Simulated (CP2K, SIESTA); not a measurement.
A SIESTA input for a self-consistent single point of ZnGeP2 (I-42d, 8 atoms in the cell) (DFT, GGA PBE, numerical atomic orbitals DZP, PseudoDojo PBE standard norm-conserving potentials (rewritten from UPF to PSML)):

```
# files in the folder: Zn.psml Ge.psml P.psml (PseudoDojo PBE standard)
SystemName  ZnGeP2
SystemLabel ZnGeP2

NumberOfAtoms                8
NumberOfSpecies              3
%block ChemicalSpeciesLabel
  1 30 Zn
  2 32 Ge
  3 15 P
%endblock ChemicalSpeciesLabel
LatticeConstant              6.426303 Ang
%block LatticeVectors
    -0.412162483    0.412162483    0.812554123
     0.412162483   -0.412162483    0.812554123
     0.412162483    0.412162483   -0.812554123
%endblock LatticeVectors
AtomicCoordinatesFormat      Ang
%block AtomicCoordinatesAndAtomicSpecies
     0.000000000    2.648681000    2.610859500  1
     0.000000000    0.000000000    0.000000000  1
     2.648681000    0.000000000    2.610859500  2
     0.000000000    0.000000000    5.221719000  2
     1.324340500   -1.300184529    3.916289250  3
     1.348496471    1.324340500    1.305429750  3
     1.324340500    3.948865529   -1.305429750  3
     1.300184529    1.324340500    6.527148750  3
%endblock AtomicCoordinatesAndAtomicSpecies

XC.functional                GGA
XC.authors                   PBE
PAO.BasisSize                DZP
PAO.EnergyShift              0.01 Ry
MeshCutoff                   350 Ry
%block kgrid.MonkhorstPack
    5   0   0  0.0
    0   5   0  0.0
    0   0   5  0.0
%endblock kgrid.MonkhorstPack
OccupationFunction           FD
ElectronicTemperature        232.09 K

MaxSCFIterations             150
SCF.Mixer.Method             Broyden
SCF.Mixer.Weight             0.2
SCF.Mixer.History            8
SCF.DM.Tolerance             1.0E-04
Diag.ParallelOverK           true
WriteForces                  true
```

**Question.** Write the same calculation as an input for CP2K.

**Answer.** This is the input that was run; spellings and numerical settings could be chosen otherwise.

```
&GLOBAL
  PROJECT run
  RUN_TYPE ENERGY_FORCE
  PRINT_LEVEL MEDIUM
&END GLOBAL
&FORCE_EVAL
  METHOD Quickstep
  STRESS_TENSOR ANALYTICAL
  &DFT
    BASIS_SET_FILE_NAME BASIS_MOLOPT
    POTENTIAL_FILE_NAME GTH_POTENTIALS
    &QS
      METHOD GPW
      EPS_DEFAULT 1E-11
    &END QS
    &MGRID
      CUTOFF 600
      REL_CUTOFF 50
      NGRIDS 5
    &END MGRID
    &SCF
      SCF_GUESS ATOMIC
      EPS_SCF 1E-6
      MAX_SCF 100
      ADDED_MOS 9
      &DIAGONALIZATION
        ALGORITHM STANDARD
      &END DIAGONALIZATION
      &MIXING
        METHOD BROYDEN_MIXING
        ALPHA 0.3
        NBUFFER 10
        BETA 1.5
      &END MIXING
      &SMEAR ON
        METHOD FERMI_DIRAC
        ELECTRONIC_TEMPERATURE [K] 232.09
      &END SMEAR
    &END SCF
    &KPOINTS
      SCHEME MONKHORST-PACK 5 5 5
    &END KPOINTS
    &XC
      &XC_FUNCTIONAL PBE
      &END XC_FUNCTIONAL
    &END XC
    &PRINT
      &MO
        EIGENVALUES T
        OCCUPATION_NUMBERS T
        NDIGITS 8
        FILENAME mo
        &EACH
          QS_SCF 0
        &END EACH
        ADD_LAST NUMERIC
      &END MO
      &MULLIKEN ON
      &END MULLIKEN
    &END PRINT
  &END DFT
  &SUBSYS
    &CELL
      ABC 6.42630300 6.42630263 6.42630332
      ALPHA_BETA_GAMMA 131.31849780 131.31849367 71.30754041
      PERIODIC XYZ
    &END CELL
    &COORD
      SCALED
      Zn       0.75000000     0.25000000     0.50000000
      Zn       0.00000000     0.00000000     0.00000000
      Ge       0.25000000     0.75000000     0.50000000
      Ge       0.50000000     0.50000000     0.00000000
      P        0.12956000     0.62500000     0.00456000
      P        0.37500000     0.37956000     0.50456000
      P        0.62044000     0.12500000     0.99544000
      P        0.87500000     0.87044000     0.49544000
    &END COORD
    &KIND Zn
      BASIS_SET DZVP-MOLOPT-SR-GTH
      POTENTIAL GTH-PBE-q12
    &END KIND
    &KIND Ge
      BASIS_SET DZVP-MOLOPT-SR-GTH
      POTENTIAL GTH-PBE-q4
    &END KIND
    &KIND P
      BASIS_SET DZVP-MOLOPT-SR-GTH
      POTENTIAL GTH-PBE-q5
    &END KIND
  &END SUBSYS
  &PRINT
    &FORCES ON
    &END FORCES
    &STRESS_TENSOR ON
    &END STRESS_TENSOR
  &END PRINT
&END FORCE_EVAL
```

Basis settings and potentials, where a program has them, do not carry over. This input uses DFT PBE, GPW, DZVP-MOLOPT-SR-GTH basis, GTH-PBE potentials (GTH_POTENTIALS).

The starting cell comes from a database of computed structures (which also holds hypothetical and non-ambient phases and stackings), without a prior relaxation at this level. Its lattice was rescaled by a random factor within 2.5 % of one. For this run, on top of that: lattice scaled by 0.98.
